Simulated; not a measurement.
For Y (model structure, Im-3m, No. 229, 1 atom in the cell), PBE (plane waves, PAW) gives:

lattice parameter a: 4.042 Å
cohesive energy: 4.06 eV/atom

Question: What does r²SCAN (PAW) give for the same quantities?

Answer: 
- lattice constant a: 4.067 Å (goes up by 0.6 %)
- cohesive energy: 3.98 eV/atom (drops by 0.08 eV/atom)

Changes are worked out from the printed values.

Unless a cell is named, each level is at its own relaxed cell (PBE 33.02, r²SCAN 33.63 Å³/atom).

The crystal itself was run without spin with PBE, r²SCAN; a magnetic state was not tried in these runs.

The program's density-functional and Hartree–Fock values are scalar-relativistic unless marked +SOC, with PAW data made under PBE.

A model structure was made by putting elements into a prototype or built by hand; it is no filed structure, need not be a known phase, and can be a saddle point held by its symmetry.
